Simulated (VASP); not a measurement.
Li2S: transverse stress against strain

Li2S (antifluorite, Fm-3m, 15.511 Å³/atom and stress up to 0.21 GPa in the relaxed cell, cube axes along x, y and z) under a strain ε along a cube axis (axis z), the other axes held. PBE in VASP (plane waves, PAW), 600 eV, 10×10×10 Γ-centred mesh, Gaussian smearing 0.05 eV; ions are relaxed, or left where forces stay under 0.02 eV/Å, within the symmetry of each cell. Stress is positive for a compressed cell.

Here s stands for strain and y for stress xx.

| strain (%) | stress xx (GPa) |
|---|---|
| -3.00 | ? |
| -1.50 | 0.09 |
| -1.00 | -0.01 |
| -0.50 | -0.11 |
| 0.00 | -0.21 |
| 0.50 | -0.30 |
| 1.00 | -0.38 |
| 1.50 | -0.47 |

Taking a straight line for y over the 7 complete rows: Means: s 0, y -0.199. About the means, the sum of products is -1.3050 and the sum of squares of s is 7.0000; the slope is their ratio. Least squares gives y = -0.199 - 0.1864·s. Residuals (row less fit): 0.009, 0.003, -0.004, -0.011, -0.008, 0.005, 0.009; standard error 0.009 (degrees of freedom: 5). The slope gives the elastic constant C12 = 18.6 ± 0.3 GPa (± standard error of the fit, which holds the terms cut off).

Question: What does the fit predict for y at s = -3.00, and how far is the calculated value from it?

Answer: y = -0.199 - 0.1864 × (-3.0) = 0.360 GPa. The calculation gives 0.42 GPa, 0.060 GPa above the prediction (6.7 % of the range of y in the table). The row lies outside the fitted rows, so this is an extrapolation. From the scatter of the fitted rows alone, a prediction at this place has a standard error of 0.014 GPa, so the miss is 4.3 times that.

A polynomial of degree 2 through the 12 other runs of the series gives 0.42 there, so most of the miss is curvature that the fit leaves out. Rows are the converged runs of the series near zero and its far end, less any whose ions stayed unrelaxed beside relaxed ones; series whose fitted rows scatter by over a few per cent of the range, as at a crossing or softening among them, aren't shown in this form. Most that stay on the fit to the last digits aren't either.
